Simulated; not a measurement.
PbTe, response to strain

Base system: PbTe in the rock salt structure (space group Fm-3m, No. 225; a = 6.380 Å). Axes: x, y, z lie along the cube axes.

Strains are applied to the cell and any free atomic positions relax; under biaxial strain the out-of-plane vector relaxes too.

Calculations: LDA (PAW; 420 eV plane waves; spin-orbit coupling left out).

```csv
variant,band gap,smallest direct gap,ratio −ε⊥/ε∥
base,0.57 eV,0.57 eV,–
"biaxial strain −2.50 %, plane normal [111], relaxed out of plane",0.08 eV,?,1.10
"biaxial strain −1.67 %, plane normal [111], relaxed out of plane",0.26 eV,0.49 eV,1.10
"biaxial strain −1.25 %, plane normal [111], relaxed out of plane",?,0.52 eV,1.10
"biaxial strain −0.83 %, plane normal [111], relaxed out of plane",0.43 eV,0.54 eV,1.10
"biaxial strain +0.83 %, plane normal [111], relaxed out of plane",0.47 eV,0.58 eV,1.09
"biaxial strain +1.25 %, plane normal [111], relaxed out of plane",?,0.58 eV,1.09
"biaxial strain +1.67 %, plane normal [111], relaxed out of plane",0.37 eV,0.57 eV,1.09
"biaxial strain +2.08 %, plane normal [111], relaxed out of plane",0.32 eV,0.56 eV,1.09
"biaxial strain +2.50 %, plane normal [111], relaxed out of plane",0.27 eV,0.55 eV,1.10
```

### Question
Some entries are withheld; estimate them.

### Answer

- biaxial strain −2.50 %, plane normal [111], relaxed out of plane, smallest direct gap: 0.42 eV
- biaxial strain −1.25 %, plane normal [111], relaxed out of plane, band gap: 0.35 eV
- biaxial strain +1.25 %, plane normal [111], relaxed out of plane, band gap: 0.42 eV

Spin-orbit coupling, missing from these runs, strongly narrows the gap of PbTe, so the gaps here are too large for LDA with it and show only the trend with strain at the scalar-relativistic level. No phonon test of stability was made.
